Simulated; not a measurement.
## A hop of interstitial H in silicon with all lengths changed by -1 %, charge state +1

Consider interstitial H in silicon with all lengths changed by -1 %, charge state +1. Level of theory: PBE, PAW (plane waves to 420 eV).

64-site cell at the strained lattice (strain from the relaxed PBE one, atoms relaxed), a 2×2×2 k-point mesh shifted by half a step, smearing 0.01 eV, spin-restricted, no finite-size correction. No zero-point or tunnelling terms. The charge state is imposed; whether it is stable for some Fermi level was not computed. Sites that were not tried may lie lower.

Barriers: single points on a 3×3×3 k-point mesh shifted by half a step at the bands' geometries.

```tsv
Route	Start site over the lowest site run (eV)	Hop (Å)	Forward barrier (eV)	Backward barrier (eV)	Neighbours at the start	Neighbours at the saddle	Saddle order	Forward, on the band's own sampling (eV)
a concerted move, in which H travels most	0.00	1.81	0.33	0.33	2 Si at 1.59 Å	Si at 1.58, 2 Si at 1.97 Å	not checked, on a symmetry element	0.33
```

Paths come from climbing-image nudged elastic band runs.  A band can be held on a symmetry element, so unchecked saddle points there may be too high.
